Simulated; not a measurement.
Consider this model of amorphous Si24O24C12N12.

```xyz
72
Lattice="9.8929 0.0000 0.0000 0.0000 9.8929 0.0000 0.0000 0.0000 9.8929" Properties=species:S:1:pos:R:3 pbc="T T T"
Si     4.8717     9.5045     6.5670
Si     8.4506     4.8433     6.7238
Si     1.2379     8.1381     3.1044
Si     9.3142     1.2458     4.5714
Si     0.5104     6.5903     4.9741
Si     3.0817     1.9982     1.5860
Si     4.0151     8.1021     3.9916
Si     8.9870     9.2635     1.7020
Si     6.9143     7.9113     3.6911
Si     2.3887     5.5510     2.5914
Si     5.3644     2.2388     0.8384
Si     8.1279     1.6531     9.7918
Si     0.6100     1.8857     2.4882
Si     5.3335     5.4832     3.2488
Si     3.8875     4.1024     8.9052
Si     3.8027     9.5815     9.3150
Si     9.3685     6.8143     1.7978
Si     3.1958     6.8280     9.5817
Si     3.1013     2.2298     6.4719
Si     5.9765     5.2150     0.0853
Si     6.9865     0.1049     5.7891
Si     4.4586     3.3899     3.8395
Si     6.5784     2.6738     5.3485
Si     2.4133     7.8669     6.6216
O      1.8954     6.4632     5.8431
O      7.4850     4.0106     5.6941
O      2.0762     1.1926     2.6063
O      2.7558     8.7206     3.1849
O      0.0713     6.0373     9.2466
O      3.4892     3.5028     7.4668
O      2.8867     4.1722     3.2056
O      3.6341     8.1683     0.4702
O      6.4955     6.3461     4.0157
O      9.3051     2.8426     0.0891
O      9.1291     5.9983     5.7616
O      5.4418     8.6470     3.4076
O      6.0747     8.0518     8.6296
O      6.9276     1.8195     1.0034
O      3.4935     2.6829     4.9748
O      9.4061     0.5764     2.8362
O      7.5302     8.5847     5.0465
O      3.8716     6.4906     3.3552
O      2.5221     7.1606     8.1368
O      4.5288     5.7805     9.0366
O      5.7089     5.5971     1.6545
O      8.7101     0.1789     0.3240
O      4.0457     0.9970     6.8992
O      0.0924     2.6188     3.8597
C      5.3375     9.0159     8.3483
C      1.8024     3.2066     0.7557
C      7.1220     1.4029     7.1505
C      1.0719     9.1320     5.7865
C      0.7177     0.5707     5.8134
C      2.4440     4.3571     0.1142
C      0.5401     2.6528     0.8316
C      7.6537     5.6127     9.3380
C      0.8039     6.2685     3.1525
C      0.5208     2.7652     6.8482
C      1.3185     1.7168     6.5663
C      8.9280     6.0316     0.0576
N      0.5312     8.3491     4.7153
N      9.7050     3.6861     7.1196
N      5.3618     3.6059     9.6640
N      2.5297     5.6208     0.8134
N      3.9079     8.2789     5.7103
N      0.4938     8.3149     1.5458
N      4.0338     1.1817     0.3492
N      7.5105     1.8318     8.2444
N      4.5696     2.4946     2.3510
N      7.6446     1.3747     4.7104
N      8.0221     7.9805     2.3712
N      7.5473     5.2953     8.0580
```

Level of theory: PBE, scalar-relativistic without spin-orbit coupling (plane waves to 420 eV, PAW). In the spin-polarised cell the level spacing at the Fermi energy can part levels of unlike spin.

Preparation: random packing, a CHGNet melt and quench, and a DFT relaxation. O and N atoms were pushed apart under 1.9 Å during the dynamics, to hinder bonds among them. The hot cell started wider than the set density and was brought back towards it in steps. It is the lowest in DFT energy of 2 quenches. It is a model cell: composition and starting density were chosen by hand, and all elements were melted together. No dispersion term was used. Its density started from a set value of 2.35 and ended at 2.35 g/cm³. The simulated quench (nominally 470 K/ps over its main leg) is rapid and tends to freeze in more defects than a deposited or slowly cooled glass has. One small periodic cell is one sample of the glass; other quenches scatter about these values. The volume was held where the preparation left it, at a PBE pressure of 0.6 GPa. Stress components on the final sampling reach 1.8 GPa.

Bonds are counted up to Si-Si 2.60 Å, Si-O 2.06 Å, Si-C 2.19 Å, Si-N 2.04 Å, O-O 1.58 Å, O-C 1.54 Å, O-N 1.64 Å, C-C 1.78 Å, C-N 1.66 Å, N-N 1.70 Å. Two cations that share two anions don't count as bonded, nor two that share one unless they lie closer than Si-Si 2.38 Å, Si-C 2.00 Å, C-C 1.63 Å.

Task: Give the coordination numbers, mean bond lengths and angles.

Result: 
```json
{
  "Mean coordination of Si": "3.88 (1 with 2, 1 with 3, 22 with 4)",
  "Mean coordination of O": "2.04 (2 with 1, 19 with 2, 3 with 3)",
  "Mean coordination of C": "2.92 (2 with 2, 9 with 3, 1 with 4)",
  "Mean coordination of N": "2.75 (3 with 2, 9 with 3)",
  "Mean Si-O bond": "1.678 Å (spread 0.076 Å, 46 counted)",
  "Mean Si-N bond": "1.754 Å (spread 0.044 Å, 28 counted)",
  "Mean Si-C bond": "1.899 Å (spread 0.057 Å, 15 counted)",
  "Mean C-C bond": "1.424 Å (spread 0.057 Å, 6 counted)",
  "Bond angle at Si": "mean 108.7°, spread 12.1°",
  "Bond angle at O": "mean 128.3°, spread 19.9°",
  "Bond angle at C": "mean 119.2°, spread 17.8°",
  "Bond angle at N": "mean 117.7°, spread 20.1°"
}
```

Task: Which atoms depart from the most common coordination of their element?

Result: Si16 has 3 (O32 1.77 Å, N67 1.77 Å, C49 1.90 Å); Si23 has 2 (O26 1.65 Å, N70 1.80 Å; Si22 at 2.70 Å just beyond; C51 at 2.27 Å just beyond); O29 has 1 (C60 1.25 Å); O37 has 1 (C49 1.25 Å); O40 has 3 (Si8 1.71 Å, Si13 1.74 Å, Si4 1.86 Å); O42 has 3 (Si7 1.74 Å, Si14 1.78 Å, Si10 1.91 Å); O44 has 3 (Si18 1.78 Å, Si15 1.80 Å, Si20 1.82 Å); C51 has 2 (N68 1.24 Å, Si21 1.89 Å; Si23 at 2.27 Å just beyond); C57 has 4 (Si10 1.83 Å, Si5 1.87 Å, Si3 1.92 Å, Si17 1.97 Å); C58 has 2 (N62 1.19 Å, C59 1.35 Å); N62 has 2 (C58 1.19 Å, Si2 1.75 Å); N68 has 2 (C51 1.24 Å, Si12 1.68 Å); N72 has 2 (C56 1.32 Å, Si2 1.67 Å).
